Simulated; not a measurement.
The structure below was relaxed with r2SCAN, scalar-relativistic without spin-orbit coupling, earlier PAW set, at pressure 18 GPa.

```xyz
2
Lattice="2.8895 0.0000 0.0000 -1.4447 2.5024 0.0000 0.0000 0.0000 2.8467" Properties=species:S:1:pos:R:3 pbc="T T T"
Ta     0.0000     0.0000     1.4233
N      1.4447     0.8341     0.0000
```

Question: Find the space group and the Wyckoff positions.

Answer: Space group P-6m2 (No. 187); a = 2.8895 Å, b = 2.8895 Å, c = 2.8467 Å, α = 90.00°, β = 90.00°, γ = 120.00°

```csv
atom,site,symmetry,x,y,z
Ta,1b,-6m2,0.0000,0.0000,0.5000
N,1e,-6m2,0.6667,0.3333,0.0000
```

Question: Describe the coordination.

Answer: The crystal has 2 atoms in its conventional cell. Lattice parameters: a = 2.8895 Å, b = 2.8895 Å, c = 2.8467 Å, α = 90.00°, β = 90.00°, γ = 120.00°. Ta has 6 N at 2.193 Å (trigonal prismatic). N is coordinated by 6 Ta at 2.193 Å (trigonal prismatic). (Neighbours: up to the widest gap in distance over summed covalent radii, below 1.35, at either atom; cation-cation and far metal-metal contacts left out.)

A case with no gap was solved on a k-mesh chosen for an insulator, which is coarse for it. Spin-orbit coupling, missing from the scalar runs, can matter with Ta. Load acts through the strain it causes; cell and atoms are relaxed under it. No phonon test of stability was made. Competing high-pressure phases were not computed. All final runs are without spin polarisation. The cell was made from TaN (space group P-6m2, No. 187) by this change: pressure 18 GPa. This is not the structure that TaN has at room temperature and ambient pressure.
